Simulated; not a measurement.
## (GaSb)14/(InP)4 zinc blende (111) superlattice on InP

A (111) superlattice of 14 double layers of GaSb and 4 of InP (both in the zinc blende type), in-plane lattice that of InP; the cell holds Ga14Sb14In4P4.

All values below come from PBE (plane waves to 420 eV, PAW). No spin–orbit coupling; with elements this heavy it can move edges by tenths of an eV. Its k-point mesh 9×9×1, Fermi–Dirac width 0.01 eV.

- period = 65.03 Å
- in-plane lattice vector = 4.214 Å
- strain of bulk GaSb held on this lattice, in plane and along the normal = -4.09 %, then +1.91 %
- PBE gap of the superlattice over the mesh and listed points off it = 0.05 eV

```yaml
crystal:
  lattice:
    - [4.21436, 0.00000, 0.00000]
    - [-2.10718, 3.64974, 0.00000]
    - [0.00000, 0.00000, 65.03139]
  atoms:
    - { symbol: Ga, position: [0.00000, 0.00000, 0.00093] }
    - { symbol: Sb, position: [0.00000, 0.00000, 0.04238] }
    - { symbol: Ga, position: [0.33333, 0.66667, 0.05731] }
    - { symbol: Sb, position: [0.33333, 0.66667, 0.09847] }
    - { symbol: Ga, position: [0.66667, 0.33333, 0.11347] }
    - { symbol: Sb, position: [0.66667, 0.33333, 0.15465] }
    - { symbol: Ga, position: [0.00000, 0.00000, 0.16967] }
    - { symbol: Sb, position: [0.00000, 0.00000, 0.21085] }
    - { symbol: Ga, position: [0.33333, 0.66667, 0.22587] }
    - { symbol: Sb, position: [0.33333, 0.66667, 0.26706] }
    - { symbol: Ga, position: [0.66667, 0.33333, 0.28208] }
    - { symbol: Sb, position: [0.66667, 0.33333, 0.32327] }
    - { symbol: Ga, position: [0.00000, 0.00000, 0.33829] }
    - { symbol: Sb, position: [0.00000, 0.00000, 0.37948] }
    - { symbol: Ga, position: [0.33333, 0.66667, 0.39450] }
    - { symbol: Sb, position: [0.33333, 0.66667, 0.43569] }
    - { symbol: Ga, position: [0.66667, 0.33333, 0.45070] }
    - { symbol: Sb, position: [0.66667, 0.33333, 0.49189] }
    - { symbol: Ga, position: [0.00000, 0.00000, 0.50690] }
    - { symbol: Sb, position: [0.00000, 0.00000, 0.54808] }
    - { symbol: Ga, position: [0.33333, 0.66667, 0.56310] }
    - { symbol: Sb, position: [0.33333, 0.66667, 0.60428] }
    - { symbol: Ga, position: [0.66667, 0.33333, 0.61929] }
    - { symbol: Sb, position: [0.66667, 0.33333, 0.66048] }
    - { symbol: Ga, position: [0.00000, 0.00000, 0.67551] }
    - { symbol: Sb, position: [0.00000, 0.00000, 0.71671] }
    - { symbol: Ga, position: [0.33333, 0.66667, 0.73172] }
    - { symbol: Sb, position: [0.33333, 0.66667, 0.77263] }
    - { symbol: In, position: [0.66667, 0.33333, 0.79216] }
    - { symbol: P, position: [0.66667, 0.33333, 0.83145] }
    - { symbol: In, position: [0.00000, 0.00000, 0.84478] }
    - { symbol: P, position: [0.00000, 0.00000, 0.88441] }
    - { symbol: In, position: [0.33333, 0.66667, 0.89772] }
    - { symbol: P, position: [0.33333, 0.66667, 0.93734] }
    - { symbol: In, position: [0.66667, 0.33333, 0.95063] }
    - { symbol: P, position: [0.66667, 0.33333, 0.99050] }
```
